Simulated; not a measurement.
Start from MgO in the rock salt structure (space group Fm-3m, No. 225; a = 4.254 Å).

(Cell as relaxed with PBE.)

Levels (PAW, earlier PAW set): PBE (420 eV, no spin-orbit coupling); r2SCAN (500 eV, scalar-relativistic without spin-orbit coupling).

Each level relaxes its own structure.

```tsv
quantity	PBE	r2SCAN
volume per atom	9.63 Å³	…
lattice parameter a	4.254 Å	…
band gap	4.46 eV	…
gap character	direct at Γ	…
electron mass (principal values)	0.34 mₑ	…
hole mass (degenerate bands, along [100])	0.38, 2.2, 2.2 mₑ	…
```

Given the PBE results, estimate those of r2SCAN.


- volume per atom, r2SCAN: 9.31 Å³
- lattice parameter a, r2SCAN: 4.208 Å
- band gap, r2SCAN: 5.68 eV
- gap character, r2SCAN: direct at Γ
- electron mass (principal values), r2SCAN: 0.36 mₑ
- hole mass (degenerate bands, along [100]), r2SCAN: 0.42, 2.1, 2.1 mₑ

PBE's volume per atom lies 0.315 Å³ above r2SCAN's (3.4 %); PBE's lattice parameter a lies 0.0469 Å above r2SCAN's (1.1 %); PBE's band gap lies 1.22 eV below r2SCAN's; the two agree on the gap character. Neither level is exact; r2SCAN is the comparison here, not a measurement.

Effective masses come from finite differences of ±0.01 Å⁻¹. One number stands for values within 4 % of each other. Whether these cells are dynamically stable was not tested.
